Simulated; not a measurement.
## Ir3Nb (0 0 1) on silicon (0 0 1) (film strained to the substrate, started from cuts of the bulks and a machine-learned relaxation; slabs Si12 and Nb2Ir8, which can lie off the formulas)

A periodic stack without vacuum, Ir3Nb (0 0 1) on silicon (0 0 1) (film strained to the substrate, started from cuts of the bulks and a machine-learned relaxation; slabs Si12 and Nb2Ir8, which can lie off the formulas): substrate slab Si12, film Nb2Ir8, surface cells [[1, 0], [1, 1]] and [[0, 1], [-1, 0]], film strained by -1.4 and -1.4 %, outermost planes Si/Si and Ir/Ir as cut, which need not be the usual terminations and can put a slab off its formula.

The start was prepared with a machine-learned potential, and the result is one local minimum, with the in-plane cell held and forces under 0.04 eV/Å; the film can end far from its bulk form.

Levels used, each named beside its values: PBE (plane waves to 420 eV, PAW); r2SCAN (plane waves to 500 eV, PAW). Geometries and values that name no level are of the first. Spin–orbit coupling is left out; the runs are not spin-polarised; PBE gaps are too small against experiment. Its k-point mesh 8×8×1, Fermi–Dirac width 0.05 eV.

The interface area is 15.0 Å² and the period is 25.71 Å. The heights between the nearest atoms of the two slabs at the two interfaces comes out as 1.43 and 1.43 Å. The Ir–Si contacts across the interfaces within 1.22 times the sum of covalent radii is 10, mean 2.49 Å. The hole barrier (PBE) comes out as 0.26 eV and the electron barrier (PBE) is 0.35 eV. The hole barrier (r2SCAN on the PBE geometry) is 0.33 eV and the electron barrier (r2SCAN on the PBE geometry) is 0.47 eV.

```yaml
crystal:
  lattice:
    - [3.86788, 0.00009, 0.02277]
    - [-0.00017, 3.86636, 0.22931]
    - [-0.15171, 0.38446, 25.77970]
  atoms:
    - { symbol: Si, position: [0.04532, 0.18799, 0.07648] }
    - { symbol: Si, position: [0.54529, 0.20830, 0.02385] }
    - { symbol: Si, position: [0.54493, 0.63835, 0.18159] }
    - { symbol: Si, position: [0.04493, 0.66284, 0.12838] }
    - { symbol: Si, position: [0.04488, 0.08732, 0.28795] }
    - { symbol: Si, position: [0.54489, 0.11259, 0.23472] }
    - { symbol: Si, position: [0.54491, 0.53440, 0.39422] }
    - { symbol: Si, position: [0.04489, 0.56120, 0.34100] }
    - { symbol: Si, position: [0.04495, 0.98079, 0.50054] }
    - { symbol: Si, position: [0.54493, 0.00788, 0.44734] }
    - { symbol: Si, position: [0.54510, 0.41412, 0.60501] }
    - { symbol: Si, position: [0.04503, 0.45465, 0.55242] }
    - { symbol: Nb, position: [0.04529, 0.85169, 0.73468] }
    - { symbol: Ir, position: [0.54533, 0.34976, 0.73845] }
    - { symbol: Ir, position: [0.54524, 0.88752, 0.66205] }
    - { symbol: Ir, position: [0.04520, 0.38887, 0.66076] }
    - { symbol: Nb, position: [0.04535, 0.77264, 0.89417] }
    - { symbol: Ir, position: [0.54532, 0.27450, 0.89039] }
    - { symbol: Ir, position: [0.54535, 0.81199, 0.81442] }
    - { symbol: Ir, position: [0.04535, 0.31190, 0.81442] }
    - { symbol: Ir, position: [0.54535, 0.73685, 0.96680] }
    - { symbol: Ir, position: [0.04532, 0.23642, 0.96808] }
```
